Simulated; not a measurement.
For ZrGe (Pnma, No. 62, 8 atoms in the cell; start mp-1025513), PBE-D4 (plane waves, PAW) gives:

| Item | Result |
|---|---|
| volume per atom | 18.61 Å³/atom |
| formation enthalpy | -0.864 eV/atom |

Problem. What does r²SCAN-D4 (PAW) give for the same quantities?

Solution. 
- equilibrium volume per atom: 18.69 Å³/atom (grows by 0.4 %)
- formation enthalpy: -0.896 eV/atom (moves by -0.032 eV/atom)

Changes are worked out from the printed values.

Unless a cell is named, each level is at its own relaxed cell (PBE-D4 18.61, r²SCAN-D4 18.69 Å³/atom).

Caveats: the relaxation could not lower the start's symmetry, so the cell can be a saddle point above a distorted one (PBE-D4, r²SCAN-D4). The program's density-functional and Hartree–Fock values are scalar-relativistic unless marked +SOC, with PAW data made under PBE.

A start named mp-… is a Materials Project structure, which need not be a measured phase.
